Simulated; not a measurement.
A user runs the unnamed code on the (101) slab of Cd (cut from a parent of space group no. 194; 16 atoms in the cell) and asks whether the run is sound. The aim is a self-consistent single point with DFT, PBE, plane waves, PAW files.

Cell that was meant: a = 3.1224 Å, b = 10.5204 Å, c = 24.2918 Å, α = 90.00°, β = 90.00°, γ = 98.53°.

Part of the input:

Unnamed-code input:
```yaml
  pseudopotentials: { paw: { folder: ./paw }, kind: paw }
scf:
  occupations: { method: cold, width: 0.272 }
  convergence: { dr2_threshold: 1.0e+00 eV }
output:
  forces: true
  eigenvalues: true
```

Log, with long lists cut:

```
   [... lines left out ...]
Symmetry: 2 space group operations
Space group: Cm (ITA 8), of the structure as read, at distance tolerance 9.2e-5 Å
k-points: 9 of 25 (time reversal used)
Initial density: superposition of atomic densities (neutral atoms: chi_scale 0, normalization atom)
Initial wavefunctions: pseudopotential atomic-orbital guess
Eigensolver: davidson
Functional: x = pbe(κ = 0.804, μ = 0.2195149727645171), c = pbe(β = 0.06672455060314922)
iter 1 solved again at ethr=8.73e-4 eV; its pass at ethr=3.10e-3 eV (dr2=2.79e0 eV) is discarded
SCF iter   1: F=—  HF=-132070.637832 eV  |F-HF|=—  |Δ(HF+E_count)|=         —  Δρ=1.68e-2  dr2=2.90e0  ethr=8.73e-4  ⟨swp⟩=1.1  Hψ=8967  notcnv=0
all-band conjugate gradients solve this SCF's bands
preconditioner: auto → LDOS
SCF iter   2: F=—  HF=-132070.534042 eV  |F-HF|=—  |Δ(HF+E_count)|=   1.04e-1  S|Δr|=    0.00e0  Δρ=1.88e-2  dr2=1.97e0  ethr=8.73e-4  ⟨swp⟩=2.0  Hψ=3312  notcnv=0
   [... lines left out ...]
WARN: F and its Harris–Foulkes estimate disagree by 1.05e-1 eV at the final density (on a DFT+U run the figure also counts the on-site term, by absolute value) …
solved again in the potential of the output density, not every published eigenvalue holds within its bar: 1699 eigenvalues moved, the lowest at band 0 …
SCF 1 converged in 3 iterations: F = -132069.816659 eV  dr2 = 1.39e-1
Stability not checked (fill_not_monotonic)
Free energy (F): -132069.816659 eV
Internal energy: -132069.800865 eV  (E = F + TS)
E sigma→0 (E₀):  -132069.811394 eV
Entropy (-TS):   -0.015794 eV (-0.987 meV/atom)
Fermi energy:    4.149658 eV
--- Forces (eV/Å), atoms counted from 1 ---
  atom   1  Cd    -0.00000000    -0.11825492    -0.10253270
  atom   2  Cd     0.00000000     0.11244815    -0.10009325
  atom   3  Cd    -0.00000000    -0.16437244    -0.16444595
   [... lines left out ...]
  atom  16  Cd    -0.00000000    -0.10991573     0.15270231
--- Stress (GPa, compression-positive) ---
        0.633572      -0.000000      -0.000000
       -0.000000       0.426420      -0.005661
       -0.000000      -0.005664       0.781494
  P = ⅓ Tr σ = 0.6138 GPa (6.138 kbar)
  The stress holds the Pulay correction. Without it, at fixed plane waves, as pw.x and ABINIT print it: P = 0.5961 GPa
```

**Question.** Can these results be used? Check the input.

**Answer.** The run is not sound. The fault is a convergence threshold that is too loose. A loop that stops early leaves an energy error of second order in the density error, but errors of first order in forces and stress. To fix it, tighten the threshold. The run converged in 3 iterations without an error; against the sound input the free energy rises by 4.8 meV/atom and the largest force goes from 0.298 to 0.287 eV/Å.

The sound input it was made from differs as follows (other fixes are possible):
```diff
-  convergence: { dr2_threshold: 1.0e+00 eV }
```

With that input, the run converged in 9 iterations: free energy E − TS (on the zero of these files) -132069.8927 eV; Fermi level (on the code's own zero) 4.12 eV; pressure averaged over the cell with its vacuum 0.66 GPa; largest force (vector length) 0.298 eV/Å (DFT, PBE, plane waves, PAW files).

On the sound input: the starting cell was generated: these elements placed on a structure prototype, without a prior relaxation; it need not be a known phase or ordering of this composition. The slab is cut from that crystal, and its faces are unrelaxed. Its lattice was rescaled in the plane by a random factor within 2.5 % of one. The two faces of this cut differ, and no dipole correction was used. Without a gap this mesh is coarse (it stands for a supercell whose shortest in-plane vector is 16 Å).
